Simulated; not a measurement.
CdSe (model structure, started from the beta GaS type, P6₃/mmc, No. 194, 8 atoms in the cell) was calculated with PBEsol (PAW).

Settings: plane-wave cutoff 500 eV, 12×12×4 k mesh (along the axes of the cell as run), Fermi–Dirac smearing 0.05 eV, scalar-relativistic PAW data made under PBE.

Cell (relaxed at this level):

CdSe has the hexagonal space group P6₃/mmc (No. 194), Pearson symbol hP8. Lattice parameters: a = 4.3676 Å, b = 4.3676 Å, c = 14.9592 Å, α = 90.00°, β = 90.00°, γ = 120.00°. Cd on 4f is coordinated by 3 Se at 2.630 Å and 1 Se at 2.838 Å (tetrahedral). Se on 4f sees 3 Cd at 2.630 Å and 1 Cd at 2.838 Å. (Neighbours: up to the widest gap in distance over summed covalent radii, below 1.35, at either atom; cation-cation and far metal-metal contacts left out.)

### Question
Give the computed band gap.

### Answer

- band gap: 0.95 eV (on the SCF k mesh)

Note: the relaxation could raise the start's symmetry but not lower it, so the cell can be a saddle point; the cell has widely spaced layers and the level no dispersion term, so their spacing and the moduli can rest on weak binding.

Spin–orbit coupling is not included.

The computed numbers hold no vibrational or temperature effects.

Computing time: very roughly 30 core-minutes.

A model structure was made by putting elements into a prototype or built by hand; it is no filed structure, need not be a known phase, and can be a saddle point held by its symmetry.
